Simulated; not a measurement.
# How far PBE and r2SCAN part for Mg, 6 layers

Consider Mg in the hcp (Mg type) structure (space group P6_3/mmc, No. 194; a = 3.186 Å, c = 5.223 Å). Axes: x lies along a and z along c of the hexagonal cell.

(Cell as relaxed with PBE.)

Levels (PAW, earlier PAW set): PBE (420 eV, no spin-orbit coupling); r2SCAN (500 eV, spin-orbit coupling left out).

Each level relaxes its own structure.

```json
[
 {"base": "volume per atom", "PBE": "22.96 Å³", "r2SCAN": "22.63 Å³"},
 {"base": "lattice parameter a", "PBE": "3.186 Å", "r2SCAN": "3.175 Å"},
 {"base": "band gap", "PBE": "zero", "r2SCAN": "zero"}
]
```

It is then changed as follows: a free-standing slab of 6 layers (6 atoms, 1 a layer) is cut normal to the z axis, with 15 Å of vacuum and the in-plane cell held at bulk.

```json
[
 {"quantity": "excess energy per area of both faces (slab less bulk energy over the cell's area: twice a surface energy) (uncertain by up to 0.1 J/m²)", "PBE": "1.1 J/m²", "r2SCAN": "?"},
 {"quantity": "band gap", "PBE": "zero", "r2SCAN": "?"},
 {"quantity": "shortest interatomic distance", "PBE": "3.185 Å", "r2SCAN": "?"}
]
```

Question: What does r2SCAN give?

Answer: 
- excess energy per area of both faces (slab less bulk energy over the cell's area: twice a surface energy) (uncertain by up to 0.1 J/m²), r2SCAN: 1.2 J/m²
- band gap, r2SCAN: zero
- shortest interatomic distance, r2SCAN: 3.169 Å

PBE's excess energy per area of both faces lies 0.1 J/m² below r2SCAN's; PBE's shortest interatomic distance lies 0.016 Å above r2SCAN's (0.5 %); the two agree on the band gap. Neither level is exact; r2SCAN is the comparison here, not a measurement.

Slab and bulk use different k-meshes, which limits the precision of the excess energy. Whether these cells are dynamically stable was not tested.
